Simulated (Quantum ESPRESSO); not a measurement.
**Worked example: self-consistent single point of Ti4O3 (I4/mmm, 7 atoms in the cell) in Quantum ESPRESSO**

Method: PBEsol, PseudoDojo standard norm-conserving (PBESOL) pseudopotentials (plane waves; Quantum ESPRESSO 7.5).

This input was run:

```fortran
&CONTROL
  calculation = 'scf',
  prefix = 'ti4o3',
  outdir = './out',
  pseudo_dir = './',
  tprnfor = .true.,
  tstress = .true.,
/
&SYSTEM
  ibrav = 7,
  celldm(1) = 8.0671841342,
  celldm(3) = 1.923688852346,
  nat = 7,
  ntyp = 2,
  ecutwfc = 85,
  occupations = 'smearing',
  smearing = 'fd',
  degauss = 0.0073499,
/
&ELECTRONS
  conv_thr = 1.0d-9,
/
ATOMIC_SPECIES
Ti    47.8670  Ti.upf
O     15.9990  O.upf
ATOMIC_POSITIONS {crystal}
Ti   -0.5000000000    0.5000000000    0.0000000000
Ti   -0.5000000000    0.0000000000    0.5000000000
Ti    0.0000000000    0.2725900000    0.2725900000
Ti    0.0000000000    0.7274100000    0.7274100000
O    -0.5000000000    0.2500000000    0.7500000000
O    -0.5000000000    0.7500000000    0.2500000000
O     0.0000000000    0.0000000000    0.0000000000
K_POINTS {automatic}
6 6 6  0 0 0
```

Log, with long lists cut:

```
     G-vector sticks info
     --------------------
     sticks:   dense  smooth     PW     G-vecs:    dense   smooth      PW
     Sum        1909    1909    589                53537    53537    9165

     bravais-lattice index     =            7
     lattice parameter (alat)  =       8.0672  a.u.
     unit-cell volume          =     504.9760 (a.u.)^3
     number of atoms/cell      =            7
     number of atomic types    =            2
     number of electrons       =        66.00
     number of Kohn-Sham states=           40
     kinetic-energy cutoff     =      85.0000  Ry
     charge density cutoff     =     340.0000  Ry
     scf convergence threshold =      1.0E-09
     mixing beta               =       0.7000
     number of iterations used =            8  plain     mixing
     Exchange-correlation= PBESOL
                           (   1   4  10   8   0   0   0)

     crystal axes: (cart. coord. in units of alat)
               a(1) = (   0.500000  -0.500000   0.961844 )
               a(2) = (   0.500000   0.500000   0.961844 )
               a(3) = (  -0.500000  -0.500000   0.961844 )

     reciprocal axes: (cart. coord. in units 2 pi/alat)
               b(1) = (  1.000000 -1.000000  0.000000 )
               b(2) = (  0.000000  1.000000  0.519835 )
               b(3) = ( -1.000000  0.000000  0.519835 )

     ./Ti.upf
     Pseudo is Norm-conserving + core correction, Zval = 12.0
     Using radial grid of 1586 points,  6 beta functions with:

     ./O.upf
     Pseudo is Norm-conserving + core correction, Zval =  6.0
     Using radial grid of  936 points,  5 beta functions with:

     atomic species   valence    mass     pseudopotential
     Ti               12.00    47.86700     Ti( 1.00)
     O                 6.00    15.99900     O ( 1.00)

     16 Sym. Ops., with inversion, found

   Cartesian axes

     site n.     atom                  positions (alat units)
         1        Ti     tau(   1) = (   0.0000000   0.5000000   0.0000000  )
         2        Ti     tau(   2) = (  -0.5000000   0.0000000   0.0000000  )
         3        Ti     tau(   3) = (   0.0000000   0.0000000   0.5243783  )
         4        Ti     tau(   4) = (   0.0000000   0.0000000   1.3993105  )
         5        O      tau(   5) = (  -0.5000000   0.0000000   0.4809222  )
         6        O      tau(   6) = (   0.0000000   0.5000000   0.4809222  )
         7        O      tau(   7) = (   0.0000000   0.0000000   0.0000000  )

     number of k points=    30  Fermi-Dirac smearing, width (Ry)=  0.0073
                       cart. coord. in units 2pi/alat
        k(    1) = (   0.0000000   0.0000000   0.0000000), wk =   0.0092593
        k(    2) = (  -0.1666667   0.0000000   0.0866391), wk =   0.0740741
        k(    3) = (  -0.3333333   0.0000000   0.1732782), wk =   0.0740741
   [... 27 lines left out ...]

     Dense  grid:    53537 G-vectors     FFT dimensions: (  60,  60,  60)

     Initial potential from superposition of free atoms

     starting charge      65.9941, renormalised to      66.0000

     Self-consistent Calculation

     iteration #  1     ecut=    85.00 Ry     beta= 0.70
     Davidson diagonalization with overlap
     ethr =  1.00E-02,  avg # of iterations =  2.2

     total energy              =    -573.58111429 Ry
     estimated scf accuracy    <       0.83162819 Ry

     iteration #  2     ecut=    85.00 Ry     beta= 0.70
     Davidson diagonalization with overlap
     ethr =  1.26E-03,  avg # of iterations =  5.2

     total energy              =    -573.44367158 Ry
     estimated scf accuracy    <       2.77760590 Ry

     iteration #  3     ecut=    85.00 Ry     beta= 0.70
     Davidson diagonalization with overlap
     ethr =  1.26E-03,  avg # of iterations =  5.7

     total energy              =    -573.84047778 Ry
     estimated scf accuracy    <       1.44102864 Ry

   [... 10 blocks of this kind left out ...]

     iteration # 14     ecut=    85.00 Ry     beta= 0.70
     Davidson diagonalization with overlap
     c_bands:  2 eigenvalues not converged
     ethr =  4.04E-10,  avg # of iterations =  7.2

     total energy              =    -574.00344008 Ry
     estimated scf accuracy    <          4.0E-09 Ry

     iteration # 15     ecut=    85.00 Ry     beta= 0.70
     Davidson diagonalization with overlap
     c_bands:  1 eigenvalues not converged
     ethr =  6.04E-12,  avg # of iterations =  7.7

     End of self-consistent calculation

          k = 0.0000 0.0000 0.0000 (  6699 PWs)   bands (ev):

   -40.9319 -40.8441 -40.6562 -40.6251 -17.5540 -17.5540 -17.5462 -17.3587
   -17.3432 -17.3432 -17.3110 -17.3110 -17.1141 -16.9307 -16.6392 -16.6392
    -5.4756  -4.5821  -4.3959   8.5564   8.7252   8.7252   8.7315   9.8603
     9.8603  10.6876  10.6876  10.7519  12.7665  13.4082  15.9614  15.9614
    15.9643  15.9643  16.4169  17.0349  17.0349  17.1771  17.5102  18.5651

          k =-0.1667 0.0000 0.0866 (  6661 PWs)   bands (ev):

   -40.9232 -40.8482 -40.6567 -40.6290 -17.6295 -17.5448 -17.5180 -17.3642
   -17.3603 -17.3345 -17.2974 -17.2802 -17.0985 -16.9569 -16.6471 -16.6449
    -5.3397  -4.5650  -4.3303   8.4098   8.5057   8.7589   8.7813   9.6978
     9.7149  10.0378  10.5692  10.5708  13.1358  13.8863  15.6415  15.7336
    15.8338  16.2189  16.6782  17.2301  17.2930  17.4504  17.8070  18.4385

   [... 28 blocks of this kind left out ...]

     the Fermi energy is    16.3874 ev

!    total energy              =    -574.00344009 Ry
     estimated scf accuracy    <          9.2E-10 Ry
     smearing contrib. (-TS)   =      -0.00852664 Ry
     internal energy E=F+TS    =    -573.99491344 Ry

     The total energy is F=E-TS. E is the sum of the following terms:
     one-electron contribution =    -135.46128576 Ry
     hartree contribution      =     104.20382652 Ry
     xc contribution           =     -94.47412967 Ry
     ewald contribution        =    -448.26332454 Ry

     convergence has been achieved in  15 iterations

     Forces acting on atoms (cartesian axes, Ry/au):

     atom    1 type  1   force =     0.00000000    0.00000000   -0.00000000
     atom    2 type  1   force =     0.00000000   -0.00000000   -0.00000000
     atom    3 type  1   force =     0.00000000    0.00000000   -0.02023745
     atom    4 type  1   force =     0.00000000    0.00000000    0.02023745
     atom    5 type  2   force =     0.00000000    0.00000000   -0.00000000
     atom    6 type  2   force =    -0.00000000    0.00000000    0.00000000
     atom    7 type  2   force =     0.00000000    0.00000000   -0.00000000

     Total force =     0.028620     Total SCF correction =     0.000016

          total   stress  (Ry/bohr**3)                   (kbar)     P=      -63.10
  -0.00045960   0.00000000   0.00000000          -67.61        0.00        0.00
   0.00000000  -0.00045960  -0.00000000            0.00      -67.61       -0.00
   0.00000000  -0.00000000  -0.00036764            0.00       -0.00      -54.08

   JOB DONE.
```

The run converged in 15 iterations.

The starting cell comes from a database of computed structures (which also holds hypothetical and non-ambient phases and stackings), without a prior relaxation at this level. Spin polarisation is off, so a magnetic state, if there is one, cannot be reached. With a pressure of about -6 GPa the cell is away from its equilibrium volume at this level.

Cost on one core of a shared machine: roughly 3 min.
